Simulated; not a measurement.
Input and output of a self-consistent single point for ZnO (P6_3mc, 8 atoms in the cell) (unnamed code).

Computed with PBEsol, harder PAW files (source: dft) made with PBE (plane waves; the unnamed code).

The change in words: lattice scaled by 1.015; basis.ecutwfc: 930 eV → 560 eV. Reference geometry:
```xyz
8
Lattice="3.2115 0.0000 0.0000 -1.6058 2.7813 0.0000 0.0000 0.0000 10.5137" Properties=species:S:1:pos:R:3 pbc="T T T"
Zn     0.0000     0.0000     0.0000
Zn     0.0000     0.0000     5.2568
Zn     1.6058     0.9271     7.8872
Zn     0.0000     1.8542     2.6303
O      0.0000     0.0000     8.5388
O      0.0000     0.0000     3.2819
O      1.6058     0.9271     5.9222
O      0.0000     1.8542     0.6654
```

Reference input (self-consistent single point, DFT, PBEsol, plane waves, harder PAW files (source: dft) made with PBE): basis.ecutwfc = 930 eV; kpoints.mp_grid.grid = 12 12 3; hamiltonian.xc = pbesol; hamiltonian.pseudopotentials = {kind: paw, source: dft}; scf.occupations.method = methfessel_paxton; scf.occupations.width = 0.272 eV. This run's input differs from it in these lines:

Unnamed-code input:
```diff
@@ -2,5 +2,5 @@
   lattice:
-    - [3.211515, 0.000000, 0.000000]
-    - [-1.605758, 2.781254, 0.000000]
-    - [0.000000, 0.000000, 10.513678]
+    - [3.259688, 0.000000, 0.000000]
+    - [-1.629844, 2.822973, 0.000000]
+    - [0.000000, 0.000000, 10.671383]
   atoms:
@@ -15,3 +15,3 @@
 basis:
-  ecutwfc: 930.0
+  ecutwfc: 560.0
 kpoints:
```

Output, abridged:

```
SCF iter   1: F=—  HF=-32027.321443 eV  |F-HF|=—  |Δ(HF+E_count)|=         —  Δρ=1.38e-1  dr2=1.10e1  ethr=3.10e-3  ⟨swp⟩=5.3  Hψ=7782  notcnv=0  defer=4
all-band conjugate gradients solve this SCF's bands
preconditioner: auto → LDOS
SCF iter   2: F=—  HF=-32031.697146 eV  |F-HF|=—  |Δ(HF+E_count)|=    4.38e0  S|Δr|=    0.00e0  Δρ=2.23e-1  dr2=2.53e1  ethr=3.10e-3  ⟨swp⟩=4.0  Hψ=6169  notcnv=0  defer=177  recentre
   [... lines left out ...]
SCF iter   7: F=—  HF=-32023.830609 eV  |F-HF|=—  |Δ(HF+E_count)|=   1.95e-5  S|Δr|=    0.00e0  Δρ=5.48e-5  dr2=1.94e-6  ethr=6.98e-8  ⟨swp⟩=2.1  Hψ=3358  notcnv=0  defer=176
SCF iter   8: F=—  HF=-32023.830609 eV  |F-HF|=—  |Δ(HF+E_count)|=   4.21e-7  S|Δr|=    0.00e0  Δρ=1.70e-5  dr2=1.44e-7  ethr=1.86e-9  ⟨swp⟩=2.0  Hψ=3433  notcnv=0  defer=176
SCF iter   9: F=-32023.830609 eV  HF=-32023.830609 eV  |F-HF|=4.72e-9  |Δ(HF+E_count)|=   5.03e-8  S|Δr|=    0.00e0  Δρ=3.11e-6  dr2=4.57e-9  ethr=9.62e-11  ⟨swp⟩=9.6  Hψ=11144  notcnv=0
SCF 1 converged in 9 iterations: F = -32023.830609 eV  dr2 = 4.57e-9
Stability not checked (fill_not_monotonic)
Free energy (F): -32023.830609 eV
Internal energy: -32023.843092 eV  (E = F + TS)
E sigma→0 (E₀):  -32023.833730 eV
Entropy (-TS):   0.012483 eV (1.560 meV/atom)
Fermi energy:    8.405506 eV
--- Forces (eV/Å), atoms counted from 1 ---
  atom   1  Zn    -0.00000000     0.00000000     0.03544773
  atom   2  Zn    -0.00000000    -0.00000000     0.03544773
  atom   3  Zn     0.00000000     0.00000000    -0.00635335
  atom   4  Zn     0.00000000    -0.00000000    -0.00635335
   [... lines left out ...]
  atom   8  O      0.00000000    -0.00000000    -0.08371812
--- Stress (GPa, compression-positive) ---
       -5.158254      -0.000000      -0.000000
        0.000000      -5.158254      -0.000000
       -0.000000       0.000000      -5.927719
  P = ⅓ Tr σ = -5.4147 GPa (-54.147 kbar)
  The stress holds the Pulay correction. Without it, at fixed plane waves, as pw.x and ABINIT print it: P = -16.0673 GPa
```

The run converged in 9 iterations. Against the reference run the free energy goes up by 141 meV/atom, the pressure goes from 0.31 to -5.41 GPa and the largest force stays at 0.084 eV/Å. Most of the rise in energy is basis-set error from the lower cutoff, not the cost of stretching the lattice.

The starting cell was generated: these elements placed on a structure prototype, without a prior relaxation; it need not be a known phase or ordering of this composition. Its lattice was rescaled by a random factor within 2.5 % of one. For this run, on top of that: lattice scaled by 1.015. The unnamed code's pressure includes its estimate of the finite-basis (Pulay) stress. Without the estimate this run gives -16.07 GPa. The cutoff lies below the one recommended for these files. A gap is left out here, as mesh or smearing make it unsure.
